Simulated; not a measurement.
Take GaP in the zinc blende structure (space group F-43m, No. 216) as the base.

```
GaP
1.0
    0.00000     2.75302     2.75302
    2.75302     0.00000     2.75302
    2.75302     2.75302     0.00000
P Ga
1 1
Direct
  0.75000   0.75000   0.75000
  0.00000   0.00000   0.00000
```

The other end (x = 1) is GaAs in the zinc blende structure (space group F-43m, No. 216): 23.71 Å³/atom, gap 0.16 eV.

Level of theory: PBE/PAW, no spin-orbit coupling.

For the base:

```
Item                   Result
-------------  --------------
Band gap              1.58 eV
Electron mass  0.10 mₑ (at Γ)
```

Perturbation: As replaces 50.0 % of the P, ordered in a cell of 8 atoms (starting symmetry I-42d) and fully relaxed.

Starting cell:

```yaml
crystal:
  lattice:
    - [0.00000, -5.62829, 0.00000]
    - [0.00000, 0.00000, -5.62829]
    - [5.62829, 2.81415, 2.81415]
  atoms:
    - { symbol: As, position: [0.62500, 0.62500, 0.75000] }
    - { symbol: P, position: [0.12500, 0.12500, 0.75000] }
    - { symbol: P, position: [0.37500, 0.87500, 0.25000] }
    - { symbol: As, position: [0.87500, 0.37500, 0.25000] }
    - { symbol: Ga, position: [0.00000, 0.00000, 0.00000] }
    - { symbol: Ga, position: [0.50000, 0.50000, 0.00000] }
    - { symbol: Ga, position: [0.75000, 0.25000, 0.50000] }
    - { symbol: Ga, position: [0.25000, 0.75000, 0.50000] }
```

Question: How does this affect the band gap and electron mass?

Answer: The band gap falls by 0.73 eV to 0.85 eV; the electron mass goes from 0.10 mₑ (at Γ) to 0.054 mₑ (at Γ).

These are small ordered cells, not random alloys; other orderings at the same x differ. Effective masses come from finite differences of ±0.01 Å⁻¹. No phonon test of stability was made. The real GaP has an indirect gap at ambient pressure; PBE orders its close-lying valleys differently. The zero or small gap of GaAs can change with the level of theory.
